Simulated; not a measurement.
A bare Ta wire along [110], 31 atoms a period, stretched and compressed along its axis from its relaxed period of 4.575 Å, atoms relaxed at each length.

The numbers are results of PBE (plane waves to 420 eV, PAW), not measurements. Mesh 1×1×14. No spin polarisation, so a magnetic state wasn't tested. One-dimensional cell, images about 11 Å apart. An idealised model, cut from the bulk lattice. Only distortions within the start's symmetry and period were free. Values not marked SOC lack spin–orbit coupling. Buckling under compression is shut out by symmetry and the short period. Energies are free energies at a Fermi–Dirac width of 0.05 eV, from the unstrained cell.

```csv
strain (%),energy (meV a period),axial force (nN)
-3.0,+188,-3.97
-1.5,[?],[?]
0.0,0,-0.02
+1.5,[?],[?]
+3.0,+226,+5.19
+6.0,+864,+9.71
```

Complete the blanks.


- -1.5, energy (meV a period): +52
- -1.5, axial force (nN): -2.32
- +1.5, energy (meV a period): +57
- +1.5, axial force (nN): +2.75
